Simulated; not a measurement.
**A computed series for AgCl: response to strain**

Consider AgCl in the rock salt structure (space group Fm-3m, No. 225; a = 5.611 Å).

Strains are applied to the cell and any free atomic positions relax.

Level of theory: Kohn–Sham DFT with the PBE functional, run with PAW and 420 eV plane waves, no spin-orbit coupling.

| change | band gap | smallest direct gap | pressure |
|---|---|---|---|
| base | 0.92 eV | 2.88 eV | 0.00 GPa |
| isotropic strain −3.00 % | 0.90 eV | 3.19 eV | 4.87 GPa |
| isotropic strain −2.50 % | 0.91 eV | 3.13 eV | 3.89 GPa |
| isotropic strain −2.00 % | 0.91 eV | 3.08 eV | 2.98 GPa |
| isotropic strain −1.50 % | 0.91 eV | 3.02 eV | 2.14 GPa |
| isotropic strain −1.00 % | 0.91 eV | 2.98 eV | 1.37 GPa |
| isotropic strain −0.50 % | 0.92 eV | … | … |
| isotropic strain +0.50 % | 0.93 eV | 2.84 eV | -0.60 GPa |
| isotropic strain +2.50 % | 0.96 eV | 2.69 eV | -2.55 GPa |
| isotropic strain +3.00 % | 0.97 eV | 2.66 eV | -2.94 GPa |

Q: Fill in the withheld entries from the trend.

A: 
- isotropic strain −0.50 %, smallest direct gap: 2.93 eV
- isotropic strain −0.50 %, pressure: 0.66 GPa

No phonon test of stability was made.
